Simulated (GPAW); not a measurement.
Worked example: self-consistent single point of CsBr (Pm-3m, 2 atoms in the cell) in GPAW.

Computed with PBE, GPAW PAW datasets PBE (gpaw-data 1.0.1) (plane waves; GPAW).

The change in words: lattice scaled by 0.98. Reference geometry:
```
CELL_PARAMETERS angstrom
      4.33816     0.00000     0.00000
      0.00000     4.33816     0.00000
      0.00000     0.00000     4.33816
ATOMIC_POSITIONS crystal
  Cs 0.00000 0.00000 0.00000
  Br 0.50000 0.50000 0.50000
```

Reference input (self-consistent single point, DFT PBE, plane waves, GPAW PAW datasets PBE (gpaw-data 1.0.1)): mode = pw; ecut = 550 eV; xc = PBE; kpts = 6 6 6; mesh shift (steps) = 0 0 0; occupations.name = fixed-uniform; nbands = -6; convergence.forces = 0.001 eV/Å; convergence.bands = -4; symmetry.symmorphic = false; symmetry.tolerance = 0.0005; maxiter = 120. This run's input differs from it in these lines:

```diff
@@ -5,7 +5,7 @@
 atoms = Atoms(['Cs', 'Br'],
-              cell=[[4.338164, 0.000000, 0.000000],
-                    [0.000000, 4.338164, 0.000000],
-                    [0.000000, 0.000000, 4.338164]],
+              cell=[[4.251401, 0.000000, 0.000000],
+                    [0.000000, 4.251401, 0.000000],
+                    [0.000000, 0.000000, 4.251401]],
               positions=[[0.000000, 0.000000, 0.000000],
-                         [2.169082, 2.169082, 2.169082]],
+                         [2.125701, 2.125701, 2.125701]],
               pbc=True)
```

Output (repeated stretches shortened):

```
     iter     time        total  log10-change:
                         energy   eigst   dens  force
iter:   1 --:--:--    -6.289473   +0.85
iter:   2 --:--:--    -6.228531   -0.07  -1.24
iter:   3 --:--:--    -5.956763   -0.86  -1.27
iter:   4 --:--:--    -5.963396   -1.08  -1.62
iter:   5 --:--:--    -5.950325   -1.10  -1.62
iter:   6 --:--:--    -5.948878   -2.61  -2.21
iter:   7 --:--:--    -5.949542c  -3.63  -2.32
iter:   8 --:--:--    -5.949238c  -4.55  -2.68
iter:   9 --:--:--    -5.949151c  -5.26  -2.91
iter:  10 --:--:--    -5.949165c  -5.29  -2.91
iter:  11 --:--:--    -5.949167c  -5.90  -3.45
iter:  12 --:--:--    -5.949167c  -7.17  -4.38c
iter:  13 --:--:--    -5.949167c  -8.00c -4.36c
iter:  14 --:--:--    -5.949167c  -8.02c -4.33c -20.03c
Converged after 14 iterations.

Dipole moment: (0.000004, 0.000004, 0.000004) |e|*Ang

Energy contributions relative to reference atoms: (reference = -282702.324215)

Kinetic:         +9.702190
Potential:       -8.676041
External:        +0.000000
XC:              -6.923223
Entropy (-ST):   +0.000000
Local:           -0.052093
SIC:             +0.000000
--------------------------
Free energy:     -5.949167
Extrapolated:    -5.949167

Showing only first 2 kpts
 Kpt  Band  Eigenvalues  Occupancy
  0     6      2.46058    2.00000
  0     7      2.46058    2.00000
  0     8      7.08249    0.00000
  0     9      7.34853    0.00000

  1     6      2.40451    2.00000
  1     7      2.40451    2.00000
  1     8      7.53079    0.00000
  1     9      7.75391    0.00000

Fermi level: 4.77153

Gap: 4.622 eV
Transition (v -> c):
  (s=0, k=0, n=7, [0.00, 0.00, 0.00]) -> (s=0, k=0, n=8, [0.00, 0.00, 0.00])
No difference between direct/indirect transitions
Energy (eV): -5.949167

Forces in eV/Ang:
  0 Cs    0.00000    0.00000    0.00000
  1 Br    0.00000    0.00000   -0.00000

Stress tensor:
    -0.009704     0.000000     0.000000
     0.000000    -0.009704     0.000000
     0.000000     0.000000    -0.009704
Stress (GPa, Voigt): [-1.5547 -1.5547 -1.5547  0.      0.      0.    ]
```

The run converged in 14 iterations. GPAW prints stress with tension positive. Against the reference run the free energy goes up by 15.2 meV/atom, the pressure goes from 0.52 to 1.55 GPa and the gap on the mesh goes from 4.386 to 4.622 eV.

The starting cell comes from a database of computed structures (which also holds hypothetical and non-ambient phases and stackings), without a prior relaxation at this level. Its lattice was rescaled by a random factor within 2.5 % of one. For this run, on top of that: lattice scaled by 0.98.
